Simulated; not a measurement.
Functionals compared on a constructed model of the (111) surface of fcc Rh, a pseudomorphic layer of Sn in the host's stacking (bottom of the slab: a bare face, its two planes held), in the program (plane waves, PAW). The structure was relaxed with PBE; the other rows are single points on it. Cutoff 420 eV.

Model: 7-atom slab, 13.5 Å thick at the start with caps and adatoms (thin: gaps and levels are the slab's own), 16x16x1 mesh, Fermi-Dirac 0.1 eV, dipole correction, 2 atoms held, the rest relaxed; symmetry of the start imposed; no spin, no spin-orbit, no U. In PBE it lies 0.01 eV a 1x1 cell over the lowest computed structure of the same composition (a pseudomorphic layer of Sn in the other hollow). These notes are the PBE run's.

```csv
functional,work function of the top face (eV),rough cost of the single point
PBE,3.66,–
RPBE,3.54,around 27 core-seconds (rough)
```

The program is a code for electronic structure.
